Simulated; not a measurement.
**Unnamed-code run on MnVCr2Te4 (P2/m, 8 atoms in the cell): self-consistent single point**

Level of theory: LDA (PW92), PAW files made with PBE (plane waves; the unnamed code).

Input:

Unnamed-code input:
```yaml
crystal:
  lattice:
    - [6.20184300, 0.00000000, 0.00000000]
    - [0.00000000, 4.20689100, 0.00000000]
    - [-0.06050900, 0.00000000, 7.21055000]
  atoms:
    - { symbol: Mn, position_ang: [3.07066700, 2.10344550, 3.60527500], spin: 4.0 }
    - { symbol: V, position_ang: [3.10092150, 0.00000000, 0.00000000], spin: 2.0 }
    - { symbol: Cr, position_ang: [0.00000000, 0.00000000, 0.00000000], spin: 3.0 }
    - { symbol: Cr, position_ang: [-0.03025450, 2.10344550, 3.60527500], spin: 3.0 }
    - { symbol: Te, position_ang: [4.64352898, 2.10344550, 1.17971809] }
    - { symbol: Te, position_ang: [1.49780502, 2.10344550, 6.03083191] }
    - { symbol: Te, position_ang: [4.61634241, 0.00000000, 4.82587690] }
    - { symbol: Te, position_ang: [1.52499159, 0.00000000, 2.38467310] }
kpoints:
  mp_grid: { grid: [5, 6, 4] }
hamiltonian:
  xc: lda
  pseudopotentials: { paw: { folder: ./paw }, kind: paw }
magnetization:
  spin_polarized: true
scf:
  occupations: { method: fermi_dirac, width: 0.0073 Ry }
output:
  forces: true
  eigenvalues: true
  stress: true
```

Output (repeated stretches shortened):

```
WARN basis.ecutwfc = 420 eV, the default
WARN dft: RAYON_NUM_THREADS=1 ignored (pool sized by the plan → 1); use --threads N
Pseudopotentials: kind: paw
Pseudopotential: Mn, paw, valence charge 15
Pseudopotential: V, paw, valence charge 13
Pseudopotential: Cr, paw, valence charge 14
Pseudopotential: Te, paw, valence charge 16
Crystal: 8 atoms, lattice volume = 188.127 Å³
Basis set: ecut = 420 eV, 3663 PW (Γ)
Bands: 80, of which v1, the nominal top of the filled ones, is band 60 counted from 1 (59 counted from 0)
Symmetry: 4 space group operations
Space group: P2/m (ITA 10), of the structure as read, at distance tolerance 5.7e-5 Å
Magnetic group: BNS 10.42 (UNI 49), of the structure as read, at distance tolerance 5.7e-5 Å
k-points: 44 of 120
PAW frozen core: Mn, regenerated for the run's functional, and the local potential with it
PAW frozen core: V, regenerated for the run's functional, and the local potential with it
PAW frozen core: Cr, regenerated for the run's functional, and the local potential with it
PAW frozen core: Te, regenerated for the run's functional, and the local potential with it
Initial density: superposition of atomic densities (chi_scale 0.1, normalization cell)
Starting moments: Σ|m| = 12 μB on 4 of 8 sites
Initial wavefunctions: pseudopotential atomic-orbital guess
Eigensolver: davidson
Functional: x = slater, c = lda
SCF iter   1: F=—  HF=-40654.580628 eV  |F-HF|=—  |Δ(HF+E_count)|=         —  Δρ=3.70e-2 (↑3.08e-2 ↓3.70e-2)  dr2=8.20e0  dr2_m=4.80e-1  M=13.088 μB ∫|m|=13.345 μB  β_m=0.30  ethr=3.10e-3  ⟨swp⟩=6.8  Hψ=27313  notcnv=0  defer=9
Mixer restart at iter 1: flushing history
all-band conjugate gradients solve this SCF's bands
preconditioner: auto → Kerker (q_TF=auto, 2.531 Å⁻¹)
spin=Collinear: Kerker preconditioning applied to the charge; magnetization (m = ρ↑ − ρ↓) channel mixes plain (no charge-response kernel on spin).
SCF iter   2: F=—  HF=-40654.986662 eV  |F-HF|=—  |Δ(HF+E_count)|=   4.06e-1  Δρ=2.91e-2 (↑1.99e-2 ↓2.91e-2)  dr2=2.43e0  dr2_m=7.48e-1  M=13.581 μB ∫|m|=13.945 μB  β_m=0.47  ethr=3.10e-3  ⟨swp⟩=2.7  Hψ=10221  notcnv=0  defer=238
   [... lines left out ...]
SCF iter  33: F=—  HF=-40655.350064 eV  |F-HF|=—  |Δ(HF+E_count)|=   1.48e-8  Δρ=1.64e-5 (↑6.38e-6 ↓1.64e-5)  dr2=6.32e-7  dr2_m=1.30e-7  M=-0.573 μB ∫|m|=14.130 μB  β_m=0.98  ethr=3.45e-10  ⟨swp⟩=2.0  Hψ=12375  notcnv=0  defer=271
SCF iter  34: F=—  HF=-40655.350064 eV  |F-HF|=—  |Δ(HF+E_count)|=   1.56e-8  Δρ=4.30e-6 (↑4.30e-6 ↓2.73e-6)  dr2=1.14e-7  dr2_m=5.57e-9  M=-0.573 μB ∫|m|=14.130 μB  β_m=0.99  ethr=3.45e-10  ⟨swp⟩=2.0  Hψ=12002  notcnv=0  defer=271
SCF iter  35: F=—  HF=-40655.350064 eV  |F-HF|=—  |Δ(HF+E_count)|=   2.00e-8  Δρ=2.93e-6 (↑2.93e-6 ↓2.45e-6)  dr2=2.32e-8  dr2_m=6.15e-9  M=-0.573 μB ∫|m|=14.130 μB  β_m=0.84  ethr=9.53e-11  ⟨swp⟩=2.0  Hψ=10455  notcnv=0  defer=271
SCF iter  36: F=-40655.350064 eV  HF=-40655.350064 eV  |F-HF|=2.29e-8  |Δ(HF+E_count)|=   5.27e-9  Δρ=2.17e-6 (↑1.08e-6 ↓2.17e-6)  dr2=2.45e-8  dr2_m=1.09e-9  M=-0.573 μB ∫|m|=14.130 μB  ethr=1.93e-11  ⟨swp⟩=10.0  Hψ=29499  notcnv=0
SCF 1 converged in 36 iterations: F = -40655.350064 eV  dr2 = 2.45e-8
WARN: the starting moments were not kept: 2 of 4 ended reversed and 2 kept their direction, counting a site from 0.1 μB …
WARN: an SCF from ferrimagnetic starting moments (4.00, -2.15, -3.35, -3.47, 0.00, 0.00, 0.00, 0.00 Bohr magnetons, atom by atom) was not made, by what the run …
this state was not tested for a lower state beside it, because too few of the mixer's solves of this state at the end of the SCF gave a reading for the test …
SCF converged after 36 iterations
Magnetization: -0.5732 μB (59.7134 up, 60.2866 down)
Absolute magnetization: 14.1350 μB (∫|ρ↑−ρ↓|, with the PAW one-centre terms)
Spin contamination: 6.5146 ħ² per cell (⟨S²⟩ above its minimum at these occupations)
   [... lines left out ...]
Free energy (F): -40655.350064 eV
Fermi energy:    11.162255 eV
   [... lines left out ...]
  max |Σ_I F_I| component: 1.39e-17 eV/Å
--- Stress (GPa, compression-positive) ---
       -9.567501      -0.000000       0.161166
       -0.000000      -8.580695      -0.000000
        0.161166      -0.000000      -8.054274
  P = ⅓ Tr σ = -8.7342 GPa (-87.342 kbar)
  The stress holds the Pulay correction. Without it, at fixed plane waves, as pw.x and ABINIT print it: P = -8.7877 GPa
--- Band table (eV; the first three rows and the last of 88) ---
  k-point 0 ↑: bands = ["-69.3549", "-57.6461", "-57.5652", "-53.1622", "-38.4934", "-38.4806", "-38.4601", "-29.4611", "-29.4305", "-29.4173", "-29.3879", "-29.3446", "-29.3394", "-27.3784", "-27.3497", "-27.3373", "-25.8306", "-25.8303", [...]
  k-point 1 ↑: bands = ["-69.3549", "-57.6461", "-57.5652", "-53.1622", "-38.4934", "-38.4806", "-38.4601", "-29.4611", "-29.4305", "-29.4173", "-29.3879", "-29.3446", "-29.3394", "-27.3784", "-27.3497", "-27.3373", "-25.8303", "-25.8303", [...]
  k-point 2 ↑: bands = ["-69.3549", "-57.6461", "-57.5652", "-53.1622", "-38.4934", "-38.4806", "-38.4601", "-29.4611", "-29.4305", "-29.4173", "-29.3879", "-29.3446", "-29.3394", "-27.3784", "-27.3497", "-27.3373", "-25.8302", "-25.8300", [...]
  k-point 43 ↓: bands = ["-65.3300", "-60.9231", "-60.8848", "-51.1839", "-34.5680", "-34.5632", "-34.5488", "-32.6454", "-32.6375", "-32.6254", "-32.6162", "-32.5965", "-32.5765", "-25.8419", "-25.8253", "-25.8228", "-25.8211", "-25.8188", [...]
```

The run converged in 36 iterations.

The starting cell comes from a database of computed structures (which also holds hypothetical and non-ambient phases and stackings), without a prior relaxation at this level. Its lattice was rescaled by a random factor within 2.5 % of one. Spin-orbit coupling is off. The magnetic order is the one reached from the typed start; others were not searched systematically. The program warned that a starting moment was not kept. The program warned that, by what it read of turns of the moments, another magnetic order lies lower. With a pressure of about -9 GPa the cell is away from its equilibrium volume at this level. The unnamed code's pressure includes its estimate of the finite-basis (Pulay) stress.

Cost on one core of a shared machine: roughly 2 min.
